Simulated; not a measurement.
A stack in vacuum: ZnO-ML (1×1) on TiS2 (1×1), started at antiparallel, no shift (TiS2 octahedral (1T); facing O atop S, held by symmetry; ZnO-ML a predicted or substrate-bound sheet, here free; layers strained to one cell).

Values marked by level come from PBE+D3(BJ) (plane waves to 420 eV, PAW); PBE (plane waves to 420 eV, PAW); r2SCAN (plane waves to 500 eV, PAW). Geometries and values that name no level are of the first. No spin–orbit coupling; the runs are not spin-polarised. Its k-point mesh 15×15×1, Fermi–Dirac width 0.05 eV. A dipole correction is on.

Task: Predict its spacing, binding and band alignment.

Result: The gap between facing atomic planes is 3.14 Å and the step of the vacuum level across the stack (top less bottom) comes out as -0.44 eV. The in-plane strain of ZnO-ML against the same sheet relaxed alone is +3.1 %. The interaction energy of the frozen layers is -19.9 meV/Å² and the interaction energy without the D3 term at this geometry is +1.9 meV/Å². The interaction energy at r2SCAN, without a dispersion term, at this geometry comes out as -5.9 meV/Å² and the spacing and interaction energy when relaxed at plain PBE (a flat surface, so the spacing is loose) is 4.0 Å and -1.0 meV/Å². The work functions of the lower and upper faces is 5.78 and 5.34 eV and the electron and hole barriers of ZnO-ML, by shifting the isolated sheet's edges rigidly with the potential inside it is 1.32 and 0.29 eV. The work function of the free TiS2 face comes out as 5.77 eV and the electron barrier by the Schottky–Mott rule, from the layers frozen as in the stack comes out as 2.03 eV.
